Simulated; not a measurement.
**ZnSe (model structure, started from the alpha GeTe type, Fm-3m, No. 225, 2 atoms in the cell)**

Calculation: PBE (plane waves, PAW).

Settings: plane-wave cutoff 500 eV, 14×14×14 k mesh, Fermi–Dirac smearing 0.05 eV, scalar-relativistic PAW data made under PBE.

Cell (relaxed at this level):

```
ZnSe
1.0
    1.89782     1.09571     3.09913
   -1.89782     1.09571     3.09913
    0.00000    -2.19141     3.09913
Zn Se
1 1
Cartesian
  0.00000   0.00000   6.97314
  0.00000   0.00000   2.32424
```

| Item | Value |
|---|---|
| band gap | zero (no gap) |

Note: the relaxation could raise the start's symmetry but not lower it, so the cell can be a saddle point.

Spin–orbit coupling is not included.

Cost on a shared machine: about 80 core-seconds (a rough figure).

A model structure was made by putting elements into a prototype or built by hand; it is no filed structure, need not be a known phase, and can be a saddle point held by its symmetry.
